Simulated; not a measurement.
```
CELL_PARAMETERS angstrom
      8.52695     0.00000     0.00000
     -4.26347     7.38926     0.02134
      0.00000    -2.43471     9.84954
ATOMIC_POSITIONS crystal
  Bi 0.20193 0.40385 0.21380
  Bi 0.20626 0.90480 0.21245
  Bi 0.69793 0.39586 0.20910
  Bi 0.69854 0.90480 0.21245
  Bi 0.30207 0.60414 0.79090
  Bi 0.30146 0.09520 0.78755
  Bi 0.79807 0.59615 0.78620
  Bi 0.79374 0.09520 0.78755
  Te 0.00000 0.00000 0.00000
  Te 0.00000 0.50000 0.00000
  Te 0.50000 0.00000 0.00000
  Te 0.50000 0.50000 0.00000
  Te 0.10570 0.21140 0.61180
  Se 0.10786 0.71240 0.63346
  Se 0.60645 0.21289 0.63164
  Se 0.60454 0.71240 0.63346
  Se 0.39355 0.78711 0.36836
  Se 0.39546 0.28760 0.36654
  Te 0.89430 0.78860 0.38820
  Se 0.89214 0.28760 0.36654
```

The mixing enthalpy is taken against the end members in the tetradymite type, relaxed in the same cell and mesh.

Method: PBE+D3(BJ) (plane waves to 420 eV, PAW). Spin–orbit coupling is left out; with elements this heavy it can move edges by tenths of an eV. Its k-point mesh 3×3×3, Fermi–Dirac width 0.01 eV.

Task: Give the composition and order of this alloy cell, and its volume, bond lengths, mixing enthalpy and gap.

Result: A 20-atom cell of Bi2(Te,Se)3 started in the tetradymite structure, site fractions Te 0.500, Se 0.500, short-range order +0.33 in the first shell of the mixed sites (0 is random, a negative value favours unlike neighbours), space group C2/m at the end, an ordered arrangement that its symmetry holds.
```
Quantity                                                                                          Result
----------------------------------------------------------  --------------------------------------------
volume per atom                                                                                 31.05 Å³
Bi–Te bonds                                                 3.193 Å on average, from 3.037 to 3.247 (30)
Bi–Se bonds                                                 2.887 Å on average, from 2.878 to 2.894 (18)
mixing enthalpy per site of the mixed sublattice                                                  45 meV
departure of the mean lattice parameter from Vegard's line                                        +0.2 %
PBE gap over the mesh and listed points off it                                                   0.26 eV
```
